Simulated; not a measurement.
NH2 on the 1x1 (110) surface of bcc Ta, one in a 2x2 cell: adsorption energies (eV for each) against NH3(g) − ½ H2(g) (plane waves, PAW). Structures relaxed with PBE; the other functionals are single points on them, with slab and gas at the same level. No dispersion, zero-point or thermal terms. Rows are starts at which the adsorbate stayed; left out, since it moved away, changed or didn't bind there, or the run didn't converge: top Ta.

Model: 19-atom slab, 6.8 Å thick at the start under the adsorbate (thin: gaps and levels are the slab's own), 5x5x1 mesh, Fermi-Dirac 0.1 eV, dipole correction, 8 atoms held, the rest relaxed; each run with such symmetry as its start has; no spin, no spin-orbit, no U, no dispersion correction.

```tsv
site	PBE	RPBE	r2SCAN
hollow Ta-Ta-Ta	-1.11	?	-1.45
bridge Ta-Ta (span 2.9 Å)	-1.12	?	-1.38
bridge Ta-Ta (span 3.3 Å)	-1.11	?	-1.45
```

Q: What belongs in the gaps?

A: 
- hollow Ta-Ta-Ta, RPBE: -0.86
- bridge Ta-Ta (span 2.9 Å), RPBE: -0.91
- bridge Ta-Ta (span 3.3 Å), RPBE: -0.87

RPBE moves the energies by 0.23 eV on average against PBE and the two lowest sites lie within 0.02 eV at one of the levels. r2SCAN moves the energies by -0.32 eV on average against PBE and the two lowest sites lie within 0.02 eV at one of the levels.

The program is a code for electronic structure.
